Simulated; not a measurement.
Start from Ag in the fcc (Cu type) structure (space group Fm-3m, No. 225; relaxed with 0.1 eV smearing).

```yaml
crystal:
  lattice:
    - [0.00000, 2.07447, 2.07447]
    - [2.07447, 0.00000, 2.07447]
    - [2.07447, 2.07447, 0.00000]
  atoms:
    - { symbol: Ag, position: [0.00000, 0.00000, 0.00000] }
```

Cartesian axes are those of the cell as printed.

The values are results of PBE/PAW, no SOC, earlier PAW set, not measurements.

For the base:

Shortest interatomic distance: 293.4 pm

Perturbation: the cell is stretched by 3.05 % along x with no lateral relaxation, atoms relaxed at fixed cell.

### Question
Estimate the effect on the energy relative to the base, stress and shortest interatomic distance.

### Answer
The energy grows by 5.3 meV/atom; the stress (xx, yy, zz, yz, xz, xy; compression positive) amounts to (-3.0, -2.2, -2.2, 0.0, 0.0, 0.0) GPa; the shortest interatomic distance stays 293.4 pm.

The cells carry an imposed strain or load. Stability against distortions was not tested.
